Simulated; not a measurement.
The starting structures come from a database of crystals and need not be the phases stable at ambient conditions.

By PBEsol, the system below comes out a metal.

Number of open channels of one spin (the run started ferromagnetic but lost its moments, so the state is non-magnetic and both spins are alike) at the Fermi level over the two-dimensional zone of Co2Ge (P6_3/mmc, not sure to be the ambient phase, 6 atoms a cell, 11.6 Å³ an atom, -9 GPa at this level), current along the normal of (001), in fractions of the in-plane reciprocal vectors; no spin-orbit coupling.

Computed with PBEsol (plane waves, PAW).

```
|555555555555555555555555555555|
|555555555555555555555555555555|
|555550995555990555555555555555|
|555509555555555905555555555555|
|555595599555599559555555555555|
|555095999999999995905555555555|
|555955599999999999555955555555|
|555055599999999999955505555555|
|555055599999999999995550555555|
|555595599999999999999559555555|
|555505999999999999999999505555|
|555559599999999999999999595555|
|555550599999999999999999950555|
|555555959999999999999999959555|
|555555505559999999999999555055|
|555555550555999999999999555055|
|555555555955599999999999555955|
|555555555505599999999999955055|
|555555555555595599555599559555|
|555555555555550955555555590555|
|555555555555555509955559905555|
|555555555555555555500900555555|
|555555555555555555555555555555|
|555555555555555555555555555555|
```
Scale: ten equal steps from 0 (start of '0') to 2 (end of '9'), in the order '0123456789'; x runs from -0.500 to 0.467, y from -0.500 (bottom) to 0.467 (top).

### Question
The cell's area is 13.89 Å². Estimate the mean number of channels and the conductance per area of one spin.

### Answer
Mean 1.27 channels, 4 % of the zone closed; G/A = 3.874 × 10⁻⁵ S × 1.27 / 13.89 Å² = 0.35 × 10¹⁵ S/m².
